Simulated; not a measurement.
## (Si)n/(Ge)m (001) superlattices, zinc blende type

Here n and m count pairs of atomic layers, so 4/4 has 8 Si and 8 Ge layers per period. Atoms and period relaxed at a fixed in-plane lattice; gaps on the mesh (8 × 8 in plane) and listed points, which can miss the true band edges, so small differences between gaps may come from the mesh. A gap of 0.00 means that the bands touch or overlap. Materials are held in the type named, stable or not.

Method: PBE (plane waves to 420 eV, PAW). No spin–orbit coupling; PBE gaps are too small against experiment.

```tsv
n/m	in-plane lattice	period (Å)	PBE gap (eV)
(1) 3/1	Ge	(withheld)	0.00
(2) 4/4	Ge	21.95	0.00
(3) 6/6	Ge	32.91	0.00
(4) 7/11	Ge	49.90	0.00
(5) 6/6	Ge +2 %	(withheld)	0.00
(6) 2/2	Si	11.40	0.30
(7) 2/6	Si	23.30	0.14
(8) 4/2	Si	16.87	(withheld)
(9) 5/3	Si	22.58	0.28
(10) 7/3	Si	28.05	0.26
(11) 8/4	Si	33.75	0.16
(12) 15/5	Si	55.87	0.07
(13) 6/6	Si +1 %	34.00	0.04
(14) 6/6	Si -1 %	34.48	0.03
```

Problem. Fill in the missing entries.

Solution. 
- (8) 4/2, PBE gap (eV): 0.37
- (1) 3/1, period (Å): 10.72
- (5) 6/6, period (Å): 32.39
